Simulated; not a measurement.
**MgZn2: response to strain**

Start from MgZn₂ (space group P6_3/mmc, No. 194; a = 5.135 Å, c = 8.338 Å). Axes: x lies along a and z along c of the hexagonal cell.

Strains are applied to the cell and any free atomic positions relax; under biaxial strain the out-of-plane vector relaxes too; under stress the whole cell relaxes.

Level of theory: DFT with PBEsol, PAW potentials and a 420 eV plane-wave cutoff, spin-orbit coupling left out.

Notes on the quantities. pressure: mean of the normal stresses, compression positive.

| change | shortest interatomic distance | pressure |
|---|---|---|
| base | 2.522 Å | 0.0 GPa |
| biaxial strain −1.76 %, plane normal [001], relaxed out of plane | 2.484 Å | 2.2 GPa |
| biaxial strain −0.50 %, plane normal [001], relaxed out of plane | 2.510 Å | 0.6 GPa |
| isotropic strain −2.20 % | 2.464 Å | 5.8 GPa |
| uniaxial stress, 3 GPa tension along z | 2.519 Å | – |

Without a gap, meshes like the base's 9×9×5 leave anisotropic stresses uncertain by several tenths of a GPa, and small strain energies with them. Beyond what the load breaks, stability against distortions was not tested.
